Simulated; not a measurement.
```
CELL_PARAMETERS angstrom
      4.23747     0.00000     0.00000
      0.00000     5.98996     0.00000
      0.00000     0.00000    30.67550
ATOMIC_POSITIONS crystal
  Cd 0.00000 0.98536 0.99773
  Se 0.50000 0.25150 0.99909
  Cd 0.50000 0.48626 0.07274
  Se 0.00000 0.75176 0.07217
  Cd 0.00000 0.98615 0.14618
  Se 0.50000 0.25094 0.14652
  Cd 0.50000 0.48651 0.22018
  Se 0.00000 0.75157 0.22018
  Cd 0.00000 0.98615 0.29418
  Se 0.50000 0.25094 0.29384
  Cd 0.50000 0.48626 0.36762
  Se 0.00000 0.75176 0.36819
  Cd 0.00000 0.98536 0.44263
  Se 0.50000 0.25150 0.44127
  Hg 0.50000 0.50680 0.51369
  S  0.00000 0.75478 0.51285
  Hg 0.00000 0.00648 0.58178
  S  0.50000 0.25572 0.58230
  Hg 0.50000 0.50686 0.65120
  S  0.00000 0.75690 0.65099
  Hg 0.00000 0.00647 0.72018
  S  0.50000 0.25645 0.72018
  Hg 0.50000 0.50686 0.78916
  S  0.00000 0.75690 0.78937
  Hg 0.00000 0.00648 0.85858
  S  0.50000 0.25572 0.85806
  Hg 0.50000 0.50680 0.92667
  S  0.00000 0.75478 0.92751
```

Level of theory: PBE (plane waves to 420 eV, PAW). Scalar-relativistic, without spin–orbit coupling; with elements this heavy it can move edges by tenths of an eV. Its k-point mesh 7×5×1, Fermi–Dirac width 0.01 eV.

Q: This cell holds two materials in layers. Name them, and give its gap.

A: A (110) superlattice of 7 layers of CdSe and 7 of HgS (both in the zinc blende type), in-plane lattice that of HgS; the cell holds Cd7Se7Hg7S7 (CdSe and HgS held in this type, which need not be the stable form).
- strain of bulk CdSe held on this lattice, in plane and along the normal: -3.28 and -3.33 %, then +3.33 %
- PBE gap of the superlattice over the mesh and listed points off it: under 0.05 eV
